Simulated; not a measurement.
Response to strain in HfN

The reference is HfN in the rock salt structure (space group Fm-3m, No. 225; a = 4.5261 Å; relaxed with 0.1 eV smearing). Axes: x, y, z lie along the cube axes.

Strains are applied to the cell and any free atomic positions relax; under stress the whole cell relaxes.

Method: r2SCAN, no SOC, earlier PAW set.

Notes on the quantities. energy relative to the base: free energy F.

| variant | energy relative to the base | shortest interatomic distance | space group |
|---|---|---|---|
| base | 0 meV/atom | 226.3 pm | Fm-3m (No. 225) |
| isotropic strain +0.90 % | +7.2 meV/atom | 228.3 pm | Fm-3m (No. 225) |
| uniaxial strain ε_yy = −4.11 % | +44 meV/atom | 217.0 pm | I4/mmm (No. 139) |
| uniaxial stress, 5 GPa compression along z | +1.5 meV/atom | ? | I4/mmm (No. 139) |
| uniaxial stress, 3 GPa tension along x | ? | 226.1 pm | I4/mmm (No. 139) |
| tensor shear ε_yz = +3.47 % | +23 meV/atom | 226.3 pm | Immm (No. 71) |

### Question
Some entries are withheld; estimate them.

### Answer

- uniaxial stress, 5 GPa compression along z, shortest interatomic distance: 224.4 pm
- uniaxial stress, 3 GPa tension along x, energy relative to the base: +0.6 meV/atom

Stability under load was not tested beyond the relaxation. All final runs are without spin polarisation. An odd electron count without spin: HfN.
